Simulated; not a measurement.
Antifluorite Li2O: PBE at its full settings (plane-wave cutoff 520 eV, 12×12×12 k mesh, Fermi–Dirac smearing 0.01 eV, scalar-relativistic PAW data made under PBE) and at cheaper ones, in a cell of 3 atoms with Γ-centred meshes.

```json
[
 {"level and setting": "PBE", "equilibrium lattice constant a (Å)": "4.626", "bulk modulus B0 (GPa)": "79.4"},
 {"level and setting": "PBE (2×2×2 k mesh)", "equilibrium lattice constant a (Å)": "4.672", "bulk modulus B0 (GPa)": "76.5"},
 {"level and setting": "PBE (4×4×4 k mesh)", "equilibrium lattice constant a (Å)": "4.626", "bulk modulus B0 (GPa)": "79.4"},
 {"level and setting": "PBE (6×6×6 k mesh)", "equilibrium lattice constant a (Å)": "4.626", "bulk modulus B0 (GPa)": "79.4"},
 {"level and setting": "PBE (Fermi-Dirac smearing of 0.3 eV)", "equilibrium lattice constant a (Å)": "4.626", "bulk modulus B0 (GPa)": "79.4"}
]
```

Largest shifts from the full settings: lattice constant a +0.99 % (PBE (2×2×2 k mesh)), against a difference of +1.16 % of the full result from the reference 4.573 Å (measured, low temperature, a(T) extrapolated to 0 K; zero-point expansion not removed; as tabulated in Shukla et al. (1998), arXiv:cond-mat/9803380); bulk modulus -3.7 % (PBE (2×2×2 k mesh)), against a difference of -10.8 % of the full result from the reference 89 GPa (measured, low temperature, extrapolated to 0 K; zero-point effect not removed; as tabulated in Shukla et al. (1998), arXiv:cond-mat/9803380).

The full settings aren't shown to be converged themselves.

The program's density-functional and Hartree–Fock values are scalar-relativistic unless marked +SOC, with PAW data made under PBE.

Run with cheap settings on purpose, which may leave them unconverged: PBE (2×2×2 k mesh), PBE (4×4×4 k mesh), PBE (6×6×6 k mesh), PBE (Fermi-Dirac smearing of 0.3 eV).

The program is an electronic-structure code.
